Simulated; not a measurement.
Start of a relaxation of hcp Re (1 0 0) on 3C silicon carbide (1 1 1) (film strained to the substrate, started from cuts of the bulks and a machine-learned relaxation; slabs C18Si18 and Re16, which can lie off the formulas), prepared with a machine-learned potential:

```
CELL_PARAMETERS angstrom
      5.36438     0.00000    -0.02975
     -2.68219     4.64569     0.09847
     -0.59459     2.02625    24.74375
ATOMIC_POSITIONS crystal
  C  0.00590 0.10888 0.06315
  C  0.67205 0.44698 0.05734
  C  0.33230 0.77030 0.06345
  C  0.98406 0.38326 0.16384
  C  0.65473 0.71454 0.16359
  C  0.32447 0.05375 0.16374
  C  0.97516 0.65861 0.26618
  C  0.64111 0.99031 0.26621
  C  0.30744 0.32477 0.26612
  C  0.96073 0.93299 0.36874
  C  0.62798 0.26656 0.36866
  C  0.29416 0.59862 0.36886
  C  0.94440 0.20837 0.47205
  C  0.61581 0.54368 0.47197
  C  0.28017 0.87396 0.47052
  C  0.93372 0.48207 0.57724
  C  0.59437 0.81109 0.57656
  C  0.26464 0.15274 0.57113
  Si 0.02158 0.80459 0.03271
  Si 0.67213 0.10779 0.03966
  Si 0.33063 0.45806 0.03285
  Si 0.99270 0.06413 0.13946
  Si 0.65820 0.39993 0.13665
  Si 0.32254 0.72873 0.13963
  Si 0.97676 0.33832 0.24084
  Si 0.64466 0.67096 0.24065
  Si 0.31222 0.00612 0.24077
  Si 0.96482 0.61377 0.34298
  Si 0.63050 0.94626 0.34300
  Si 0.29764 0.28000 0.34289
  Si 0.95003 0.89086 0.44514
  Si 0.61727 0.22429 0.44506
  Si 0.28359 0.55380 0.44538
  Si 0.92629 0.15975 0.54828
  Si 0.60879 0.50038 0.54816
  Si 0.26908 0.82636 0.54610
  Re 0.25426 0.42401 0.63462
  Re 0.22543 0.91376 0.64666
  Re 0.72755 0.89435 0.66127
  Re 0.75811 0.39654 0.66169
  Re 0.27928 0.62480 0.73800
  Re 0.28301 0.14899 0.73672
  Re 0.75442 0.11025 0.76229
  Re 0.79042 0.63037 0.75772
  Re 0.19451 0.79283 0.83296
  Re 0.15594 0.27050 0.83767
  Re 0.66469 0.27900 0.85887
  Re 0.66900 0.75942 0.85756
  Re 0.18784 0.97708 0.93420
  Re 0.21669 0.50399 0.93406
  Re 0.69246 0.47976 0.96187
  Re 0.72034 0.00680 0.94872
```

Computed with PBE (plane waves to 420 eV, PAW). No spin–orbit coupling; the runs are not spin-polarised. Its k-point mesh 6×6×1, Fermi–Dirac width 0.05 eV.

Held fixed: cell quantities a, b, gamma; free forces relaxed under 0.04 eV/Å.

Task: What does it relax into, and how much energy is released?

Result: The energy falls by 1.624 eV, and the end has space group P1.

```
CELL_PARAMETERS angstrom
      5.36393     0.00079    -0.07593
     -2.68204     4.64542     0.11423
     -0.80638     1.98439    24.90325
ATOMIC_POSITIONS crystal
  C  0.97339 0.09240 0.06308
  C  0.63194 0.42366 0.06112
  C  0.29836 0.75014 0.06508
  C  0.96081 0.36570 0.16462
  C  0.63101 0.70039 0.16452
  C  0.29787 0.03508 0.16456
  C  0.95987 0.64820 0.26637
  C  0.62532 0.98041 0.26644
  C  0.29227 0.31502 0.26625
  C  0.95524 0.92926 0.36794
  C  0.62160 0.26236 0.36783
  C  0.28831 0.59465 0.36849
  C  0.94765 0.20804 0.47012
  C  0.62068 0.54404 0.47001
  C  0.28425 0.87740 0.46912
  C  0.95343 0.49117 0.57350
  C  0.60715 0.81424 0.57291
  C  0.28241 0.16602 0.56878
  Si 0.98096 0.77758 0.03719
  Si 0.62660 0.09012 0.04022
  Si 0.29649 0.44371 0.03222
  Si 0.96570 0.04750 0.13939
  Si 0.63073 0.38168 0.13842
  Si 0.29640 0.71130 0.14023
  Si 0.95883 0.32687 0.24101
  Si 0.62751 0.66072 0.24096
  Si 0.29419 0.99530 0.24098
  Si 0.95658 0.60870 0.34275
  Si 0.62236 0.94131 0.34278
  Si 0.28930 0.27549 0.34261
  Si 0.95123 0.88995 0.44422
  Si 0.61925 0.22421 0.44410
  Si 0.28537 0.55439 0.44506
  Si 0.93514 0.15891 0.54700
  Si 0.62783 0.50484 0.54686
  Si 0.28530 0.84310 0.54494
  Re 0.27545 0.44697 0.63288
  Re 0.20187 0.91409 0.64613
  Re 0.72688 0.89139 0.66721
  Re 0.76911 0.39548 0.66847
  Re 0.24415 0.61222 0.73481
  Re 0.27608 0.13819 0.73256
  Re 0.74698 0.10269 0.76658
  Re 0.75792 0.61508 0.76497
  Re 0.25786 0.83299 0.82925
  Re 0.24267 0.32607 0.83232
  Re 0.73731 0.30392 0.86409
  Re 0.75760 0.80896 0.86343
  Re 0.24421 0.00926 0.92713
  Re 0.25128 0.53423 0.92821
  Re 0.70379 0.49733 0.96097
  Re 0.79211 0.04534 0.95374
```
